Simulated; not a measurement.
## Short convergence ladders for a (001) slab of Os (cut from a parent of space group no. 194; 4 atoms in the cell)

```yaml
crystal:
  lattice:
    - [2.71635, 0.00000, 0.00000]
    - [-1.35817, 2.35243, 0.00000]
    - [0.00000, 0.00000, 20.44758]
  atoms:
    - { symbol: Os, position: [0.66667, 0.33333, 0.34234] }
    - { symbol: Os, position: [0.33333, 0.66667, 0.44745] }
    - { symbol: Os, position: [0.66667, 0.33333, 0.55255] }
    - { symbol: Os, position: [0.33333, 0.66667, 0.65766] }
```

Base method: PBE (plane waves, PAW).

Base settings: basis.ecutwfc = 30.9 Ry; kpoints.mp_grid.grid = 13 13 1; hamiltonian.xc = pbe; hamiltonian.pseudopotentials = {kind: paw} (the program's default PAW files); scf.occupations.method = fermi_dirac; scf.occupations.width = 0.0073 Ry.

The count of work is k-points × plane waves × bands × iterations; it is no time. 

**The vacuum**

The mesh stays at the base's, so the ladder's end is converged at best in this setting alone.

Only quantities that move along the ladder and can be compared are tabulated.

| vacuum between outermost atoms (Å) | free energy less the last step's (meV/atom) | largest difference of a force vector from the last step's (eV/Å) | count of work / last |
|---|---|---|---|
| 3.0 | -339.84 | 1.856 | 0.26 |
| 4.0 | -44.79 | 0.354 | 0.28 |
| 5.0 | 2.67 | 0.016 | 0.32 |
| 6.0 | 2.40 | 0.006 | 0.34 |
| 7.0 | 0.90 | 0.003 | 0.37 |
| 8.0 | 0.30 | 0.001 | 0.39 |
| 10.0 | 0.03 | 0.000 | 0.45 |
| 12.0 | 0.00 | 0.000 | 0.50 |
| 14.0 | 0.00 | 0.000 | 0.56 |
| 17.0 | 0.00 | 0.000 | 0.64 |
| 20.0 | -0.01 | 0.000 | 0.72 |
| 25.0 | 0.00 | 0.000 | 0.86 |
| 30.0 | 0.00 | 0.000 | 1.0 |

Smallest vacuum between outermost atoms (Å) that holds the free energy within 5 meV/atom of the last step, with all finer ones: 5.0, at 0.32 of the last step's count of work; the step before is off by 45 meV/atom.

Smallest vacuum between outermost atoms (Å) that holds the forces within 0.005 eV/Å of the last step, with all finer ones: 7.0, at 0.37 of the last step's count of work; the step before is off by 0.006 eV/Å.

Two neighbours can agree and both be off: 5.0 and 6.0 differ by 0.28 meV/atom in the free energy, yet lie about 2.4 meV/atom from the last step.

**The plane-wave cutoff**

The mesh stays at the base's, so the ladder's end is converged at best in this setting alone.

Only quantities that move along the ladder and can be compared are tabulated.

```tsv
basis.ecutwfc	free energy less the last step's (meV/atom)	largest difference of a force vector from the last step's (eV/Å)	count of work / last
15.4 Ry	5419.80	0.307	0.16
18.4 Ry	1165.84	0.321	0.19
21.7 Ry	164.24	0.021	0.21
26.1 Ry	8.48	0.002	0.27
30.9 Ry	2.83	0.003	0.36
37.1 Ry	0.50	0.000	0.46
46.3 Ry	0.10	0.000	0.66
61.7 Ry	0.00	0.000	1.0
```

Coarsest basis.ecutwfc that holds the forces within 0.01 eV/Å of the last step, with all finer ones: 26.1 Ry, at 0.27 of the last step's count of work; the step before is off by 0.021 eV/Å.

Coarsest basis.ecutwfc that holds the free energy within 2 meV/atom of the last step, with all finer ones: 37.1 Ry; the step before is off by 2.8 meV/atom.

**The depth of the slab**

On a (001) slab of Os (cut from a parent of space group no. 194; 2 atoms in the cell), and deeper slabs.

Surface energy = (E_slab − N e_bulk)/2A, with e_bulk from the bulk crystal on its finest mesh (600 k-points); errors per atom of slab and bulk, whose meshes differ, grow with N. The bulk cell stands at 17.0 GPa at this level, so the slab is strained in the plane.

The mesh stays at the base's, so the ladder's end is converged at best in this setting alone.

Only quantities that move along the ladder and can be compared are tabulated.

```tsv
atoms	unrelaxed surface energy (J/m²)	count of work / last
2	2.830	0.050
4	2.888	0.12
6	2.883	0.25
8	2.884	0.39
10	2.887	0.57
12	2.898	0.87
14	2.890	1.0
```

Smallest size that holds the unrelaxed surface energy within 0.05 J/m² of the last step, with all finer ones: 4, at 0.12 of the last step's count of work; the step before is off by 0.061 J/m².

On the base run: the starting cell has typed, rounded lattice constants, without a prior relaxation at this level. The slab is cut from that crystal, and its faces are unrelaxed. Its lattice was rescaled by up to half a per cent. Spin polarisation is off.

Left out of this page: 1 run of the series outside the window shown, repeating another row's setting, or not comparable.

Keys are those of the program.
